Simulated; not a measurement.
Starting structure for a constructed model of the (111)B surface of 3C silicon carbide, C-terminated, 2x2 C adatom at T4 (bottom of the slab: 4 H on 4 bottom sites).

```xyz
37
Lattice="6.1943 0.0000 0.0000 -3.0971 5.3644 0.0000 0.0000 0.0000 27.5000" Properties=species:S:1:pos:R:3 pbc="T T T"
Si     1.5486     0.8941     9.7118
Si     4.6457     0.8941     9.7118
Si     0.0000     3.5763     9.7118
Si     3.0971     3.5763     9.7118
C      0.0000     1.7881    10.3440
C      3.0971     1.7881    10.3440
C     -1.5486     4.4703    10.3440
C      1.5486     4.4703    10.3440
Si     0.0000     1.7881    12.2406
Si     3.0971     1.7881    12.2406
Si    -1.5486     4.4703    12.2406
Si     1.5486     4.4703    12.2406
C      0.0000     0.0000    12.8728
C      3.0971     0.0000    12.8728
C     -1.5486     2.6822    12.8728
C      1.5486     2.6822    12.8728
Si     0.0000     0.0000    14.7694
Si     3.0971     0.0000    14.7694
Si    -1.5486     2.6822    14.7694
Si     1.5486     2.6822    14.7694
C      1.5486     0.8941    15.4016
C      4.6457     0.8941    15.4016
C      0.0000     3.5763    15.4016
C      3.0971     3.5763    15.4016
Si     1.5486     0.8941    17.2982
Si     4.6457     0.8941    17.2982
Si     0.0000     3.5763    17.2982
Si     3.0971     3.5763    17.2982
C      0.0000     1.7881    17.9304
C      3.0971     1.7881    17.9304
C     -1.5486     4.4703    17.9304
C      1.5486     4.4703    17.9304
H      1.5486     0.8941     8.2318
H      4.6457     0.8941     8.2318
H      0.0000     3.5763     8.2318
H      3.0971     3.5763     8.2318
C      1.5486     0.8941    19.2682
```

Computed with PBE (plane waves to 420 eV, PAW).

Slab: 37 atoms, 11.0 Å thick at the start with caps and adatoms (thin: gaps and levels are the slab's own); k 5x5x1, smearing 0.025 eV, dipole-corrected; 8 atoms held, the rest relaxed; symmetry of the start imposed; no spin (no spin-polarised run to compare, though such a face may carry moments), no spin-orbit, no U. Held atoms (counted from 1): 1, 2, 3, 4, 5, 6, 7, 8.

### Question
Which atoms move most when this structure relaxes, how far, and what energy is gained?

### Answer
the energy falls by 2.69 eV; 3 C–C bonds formed. In PBE it lies 0.32 eV a 1x1 cell over the lowest computed structure of the same composition (2x2 C adatom at H3). Moves over a fifth of the largest (Å, atoms counted from 1):

```json
[
 {"atom": "C37", "Δx": "0.00", "Δy": "0.00", "Δz": "-0.67"},
 {"atom": "Si25", "Δx": "0.00", "Δy": "0.00", "Δz": "-0.49"},
 {"atom": "C21", "Δx": "0.00", "Δy": "0.00", "Δz": "-0.33"},
 {"atom": "Si26", "Δx": "0.00", "Δy": "-0.10", "Δz": "0.24"},
 {"atom": "Si27", "Δx": "0.09", "Δy": "0.05", "Δz": "0.24"},
 {"atom": "Si28", "Δx": "-0.09", "Δy": "0.05", "Δz": "0.24"},
 {"atom": "C29", "Δx": "0.22", "Δy": "-0.13", "Δz": "0.04"},
 {"atom": "C30", "Δx": "-0.22", "Δy": "-0.13", "Δz": "0.04"},
 {"atom": "C31", "Δx": "0.00", "Δy": "0.26", "Δz": "0.04"},
 {"atom": "C32", "Δx": "0.00", "Δy": "0.00", "Δz": "0.17"}
]
```

Path of the relaxation:

| step | E − E_final (eV) |
|---|---|
| 1 | 2.688 |
| 2 | 1.348 |
| 3 | 0.658 |
| 4 | 0.199 |
| 6 | 0.021 |
| 7 | 0.009 |
| 8 | 0.000 |
| 9 | 0.000 |
